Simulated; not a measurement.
Worked sum: formation energy of SrVHO2 (P4/mmm) from the elements

Subject: the formation energy of SrVHO2 (P4/mmm) from the elements. Reaction: Sr (fcc) + V (bcc) + 1/2 H2 (gas) + O2 (gas) → SrVHO2 (P4/mmm). The sign is products less reactants. The value is per atom of the solid.

SrVHO2 (P4/mmm), 10 atoms in the cell; this is a structure built by hand that this text hasn't matched to a measured one; metallic (partly filled levels) with PBE; spin state with PBE: moments up on 1 and down on 1 atoms, net moment 0.0 μB a cell. Conventional cell: a = 3.9290 Å, b = 3.9290 Å, c = 3.6849 Å, α = 90.00°, β = 90.00°, γ = 90.00°.

Setting: static, neutral cells (PAW) whose structures rest at the PBE level. The program runs with its default PAW set. Other levels take these structures. The lattices are those relaxed with PBE, so at other levels the solids can be strained. A dispersion term (D3(BJ), or D4 for r2SCAN) was computed beside these levels and is taken off wherever the name lacks it. The d electrons get no Hubbard U. No search over spin orders was made beyond those shown.

Total energies of the cells in eV, at zero smearing width. They compare only within one column; the weights balance every element.

```json
[
 {"cell": "SrVHO2 (P4/mmm)", "atoms": "10", "weight": "+1", "r2SCAN": "-15263.01494"},
 {"cell": "Sr (fcc)", "atoms": "1", "weight": "−2", "r2SCAN": "-3555.11296"},
 {"cell": "V (bcc)", "atoms": "1", "weight": "−2", "r2SCAN": "-2917.06364"},
 {"cell": "H2 (gas)", "atoms": "2", "weight": "−1", "r2SCAN": "-31.88989"},
 {"cell": "O2 (gas)", "atoms": "2", "weight": "−2", "r2SCAN": "-1131.96020"}
]
```

r2SCAN: (-15263.01494) − 2 × (-3555.11296) − 2 × (-2917.06364) − (-31.88989) − 2 × (-1131.96020) = -22.851 eV; dividing by 10 atoms gives -2.29 eV/atom.

What follows from the r2SCAN value: A formula unit of SrVHO2 has 5 atoms, so it forms with -2.2851 × 5 = -11.425 eV, or -1102.3 kJ/mol at 96.485 kJ/mol per eV.
